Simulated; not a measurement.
# SrLaAlO₄ (I4mm, No. 107, 7 atoms in the cell; start mp-1218184)

These are PBEsol (plane waves, PAW) values and carry that method's errors.

Run with plane-wave cutoff 520 eV, 12×12×12 k mesh, Fermi–Dirac smearing 0.01 eV, scalar-relativistic PAW data made under PBE.

Cell (relaxed at this level):

```
AlLaSrO4
1.0
   -1.87655     1.87655     6.20625
    1.87655    -1.87655     6.20625
    1.87655     1.87655    -6.20625
Sr La Al O
1 1 1 4
Direct
  0.64220   0.64220   0.00000
  0.35821   0.35821   0.00000
  0.00505   0.00505   0.00000
  0.83883   0.83883   0.00000
  0.16392   0.16392   0.00000
  0.99590   0.49590   0.50000
  0.49590   0.99590   0.50000
```

- band gap: 3.01 eV
- smallest direct gap on the k points sampled: 3.22 eV
- Γ–Γ gap: 3.75 eV

Spin–orbit coupling is not included.

The cell is a hypothetical ordered model, with Sr and La in separate layers. In real SrLaAlO₄ (I4/mmm) they share one site at random, so its gap can differ.
